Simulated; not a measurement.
## Response to strain in Cs2AgBiBr6

Base system: Cs2AgBiBr6 (space group Fm-3m, No. 225; a = 10.9963 Å). Axes: x, y, z lie along the cube axes.

Strains are applied to the cell and any free atomic positions relax; under biaxial strain the out-of-plane vector relaxes too.

Calculations: Kohn–Sham DFT with the LDA functional, run with PAW and 420 eV plane waves, spin-orbit coupling left out.

Notes on the quantities. in-plane stress: mean in-plane stress (compression positive); energy relative to the base: free energy F.

| variant | smallest direct gap | band gap | out-of-plane strain | in-plane stress | energy relative to the base |
|---|---|---|---|---|---|
| base | 2.20 eV | 0.94 eV | – | – | 0 meV/atom |
| biaxial strain +0.75 %, plane normal [001], relaxed out of plane | 2.21 eV | 0.90 eV | -0.52 % | -0.5 GPa | +0.8 meV/atom |
| biaxial strain +1.50 %, plane normal [001], relaxed out of plane | 2.22 eV | 0.86 eV | -0.99 % | -0.9 GPa | +2.9 meV/atom |
| biaxial strain +2.25 %, plane normal [001], relaxed out of plane | 2.24 eV | 0.84 eV | -1.45 % | -1.2 GPa | +6.2 meV/atom |
| biaxial strain +3.00 %, plane normal [001], relaxed out of plane | 2.25 eV | 0.83 eV | -1.88 % | -1.5 GPa | +10 meV/atom |

With Bi present, leaving out spin-orbit coupling can change the band edges. Whether these cells are dynamically stable was not tested.
